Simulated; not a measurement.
# CrAs: response to strain

Base system: CrAs (space group Pnma, No. 62; a = 5.637 Å, b = 3.176 Å, c = 6.126 Å; ferromagnetic). Axes: x, y, z lie along a, b, c of the conventional cell.

Strains are applied to the cell and any free atomic positions relax; under stress the whole cell relaxes.

Level of theory: PBEsol (PAW, no spin-orbit coupling).

Notes on the quantities. energy relative to the base: free energy F.

| variant | largest site moment | energy relative to the base | shortest interatomic distance |
|---|---|---|---|
| base | 0.78 μB | 0 meV/atom | 2.366 Å |
| isotropic strain +3.88 % | 1.97 μB | +61 meV/atom | 2.457 Å |
| uniaxial stress, 0.5 GPa tension along x | 0.79 μB | +0.1 meV/atom | 2.368 Å |
| uniaxial stress, 1 GPa compression along z | 0.73 μB | +0.2 meV/atom | 2.365 Å |

The magnetic state is the one reached from the starting moments; the real material's order can differ, and small cells can't hold many antiferromagnetic ones. Without a gap, meshes like the base's 8×15×8 leave anisotropic stresses uncertain by several tenths of a GPa, and small strain energies with them. Beyond what the load breaks, stability against distortions was not tested.
